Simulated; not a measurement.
H on the 1x1 (100) surface of rock-salt NbC (cut with top plane C + Nb), one in a 1x1 cell, energies for each (10.1 Å²). Energies are against ½ H2(g), without zero-point or thermal terms; each row is named by its start.

The numbers are results of PBE (plane waves to 420 eV, PAW), not measurements.

Model: 9-atom slab, 6.8 Å thick at the start under the adsorbate (thin: gaps and levels are the slab's own), 10x10x1 mesh, Fermi-Dirac 0.1 eV, dipole correction, 4 atoms held, the rest relaxed; each run with such symmetry as its start has; no spin, no spin-orbit, no U, no dispersion correction.

A negative adsorption energy means that the adsorbate is more stable on the surface than in its reference. Heights count from the host atoms within 0.3 Å of the top one.

```tsv
starting site	E_ads (eV)	height (Å)	nearest host atom (Å)	bonded to	Δ work function (eV)	lateral drift (Å)
top C	0.34	1.13	C 1.13	C	-0.68	0.0
top Nb	0.81	1.81	Nb 1.81	Nb	3.36	0.0
hollow C-C-Nb-Nb	1.02	1.42	Nb 2.09	Nb	1.35	0.0
bridge C-Nb (span 2.2 Å)	0.79	1.74	Nb 1.81	Nb	2.97	0.6
```
